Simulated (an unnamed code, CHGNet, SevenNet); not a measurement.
# Lattice parameter a of AlB2-type NbB2 at several levels of theory

No measured value is used here.

```csv
level (code),value (Å)
CHGNet 0.3.0,3.099
CHGNet-r²SCAN,3.108
SevenNet-l3i5,3.121
LDA (unnamed code),3.076
PBE (unnamed code),3.110
PBEsol (unnamed code),3.097
PBE-D3(BJ) (unnamed code),3.084
PBE-D4 (unnamed code),3.092
rVV10 (unnamed code),3.111
r²SCAN (unnamed code),3.103
r²SCAN-D4 (unnamed code),3.097
r²SCAN+rVV10 (unnamed code),3.101
```

The unnamed code's density-functional and Hartree–Fock values are scalar-relativistic unless marked +SOC, with PAW data made under PBE.

Machine-learned potentials (CHGNet 0.3.0, CHGNet-r²SCAN, SevenNet-l3i5) are trained on DFT data: a solid inside that data is no test of them.

The unnamed code is a program for electronic structure.
